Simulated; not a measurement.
System: interstitial H in TiO2 (Pbca) (charge state +1). These are PBE, PAW (plane waves to 420 eV) values and carry that method's errors.

Settings: 96 host sites, the relaxed PBE lattice, the Γ point alone, smearing 0.01 eV, spin-restricted, no image-charge correction. Energies are static. The charge state is imposed; whether it is stable for some Fermi level was not computed. Sites that were not tried may lie lower.

The step: a direct jump of one H atom; the atom moves 1.19 Å along (-0.07, 0.01, 0.21) of the unit cell; the moving atom starts with neighbours O at 0.98 Å and ends with O at 0.99, O at 1.93, O at 2.11 Å. On the band's own sampling the forward barrier is 0.58 eV. Harmonic modes of the moving H atom alone, all others held, come from finite differences of 0.015 Å. The check of the saddle point's order was inconclusive.

Problem. Which three frequencies does the atom have at the start and at the saddle point?

Solution. start 20.4, 27.0, 101.8 THz; saddle point 36.6i, 34.6 and 47.4 THz.

Problem. What attempt frequency and zero-point change of the barrier follow from these modes alone, and what classical rate at 500 K?

Solution. ν = (20.4 × 27.0 × 101.8) / (34.6 × 47.4) ≈ 34 THz. The zero-point energy changes the barrier by h/2 × (82.0 − 149.2) THz = -0.139 eV. The classical rate is ν exp(−0.58/0.0431) ≈ 5e7 s⁻¹. One atom's modes give a rough prefactor, not that of the whole cell.
